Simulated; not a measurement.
Consider a periodic stack without vacuum, monoclinic HfO2 (0 0 1) on alpha cristobalite (0 0 1), 1 Zn on Hf sites and one O taken out at each interface (film strained to the substrate, started from cuts of the bulks and a machine-learned relaxation): substrate slab Si8O16, film Hf10Zn2O22, surface cells [[0, 1], [-1, 0]] and [[0, 1], [-1, 0]], film strained by -2.5 and -1.5 %, outermost planes O/O and Hf/Hf as cut, which need not be the usual terminations and can put a slab off its formula. Its start:

```xyz
58
Lattice="5.0831 0.0000 -0.0175 0.0000 5.0831 -0.0081 1.1569 -0.0527 32.9463" Properties=species:S:1:pos:R:3 pbc="T T T"
Si     0.9099     1.1279     5.1911
Si     4.1667     4.2040     1.7882
Si     3.4254     1.6200     3.4520
Si     1.4227     3.6713     6.9134
O      1.2325     2.1321     6.4185
O      1.8829     1.4837     3.9249
O      3.6829     3.1261     2.8581
O      4.4497     1.3194     4.6714
O     -0.0287     4.0565     0.5521
O      1.1297     4.6689     5.6480
O      2.9501     3.8908     7.4219
O      3.6618     0.5711     2.2325
Si     0.9938     1.1831    12.2728
Si     3.9700     4.1264     8.6681
Si     3.5393     1.5925    10.4649
Si     1.7070     3.7416    13.9531
O      1.3569     2.2485    13.4753
O      2.0404     1.3402    11.0484
O      3.6531     3.1032     9.8915
O      4.5709     1.4367    11.7220
O      0.4088     3.9422     8.1509
O      1.0556     4.7536    12.8783
O      2.6256     4.2469    15.0841
O      3.8347     0.5540     9.2604
Hf     2.7475     2.6585    18.6377
Zn     2.9188     0.2857    16.6997
Hf     5.1703     0.5480    18.8600
Hf     5.6650     3.2350    21.1411
O      1.2792     3.9732    19.2162
O      4.4602     4.8373    20.7554
O      3.8162     4.2990    18.0459
O      4.1579     2.0855    19.9941
O      1.6639     1.6401    20.2819
O      1.5260     1.3321    17.5847
O      4.0754     1.6703    17.3566
Hf     2.7363     3.6431    23.8836
Hf     3.1366     0.9992    21.6685
Hf     5.2834     1.4513    24.3265
Hf     5.6905     4.0845    26.5408
O      1.3770     4.8823    24.7358
O      4.5211     0.6641    26.1875
O      3.9032     0.2199    23.5000
O      1.9639     4.4201    22.0253
O      4.2148     3.0135    25.2567
O      1.7289     2.5271    25.5959
O      1.6574     2.0818    22.9503
O      4.2529     2.5660    22.5986
Hf     2.7626     4.4513    29.3248
Hf     3.1355     1.8304    27.0622
Hf     5.4096     2.3062    29.5559
Zn     5.7674    -0.5748    31.5919
O      1.3548     0.6586    30.2794
O      3.8910     1.0656    28.9758
O      1.9125     0.2491    27.5110
O      4.2900     3.6686    30.6159
O      1.8080     3.2338    30.7134
O      1.6380     2.9644    28.1648
O      4.2182     3.4225    27.9307
```

The start was prepared with a machine-learned potential, and the result is one local minimum, with the in-plane cell held and forces under 0.04 eV/Å; the film can end far from its bulk form.

Computed with PBE (plane waves to 420 eV, PAW). No spin–orbit coupling; the runs are not spin-polarised; PBE gaps are too small against experiment. Its k-point mesh 5×5×1, Fermi–Dirac width 0.05 eV.

**Question.** Predict the relaxed interface.

**Answer.** interface area: 25.8 Å²
period: 29.82 Å
gaps between the outermost planes at the two interfaces: 0.71 and 0.71 Å
O–Zn contacts across the interfaces within 1.22 times the sum of covalent radii: 4, mean 2.00 Å
O–Si contacts across the interfaces within 1.22 times the sum of covalent radii: 2, mean 1.64 Å
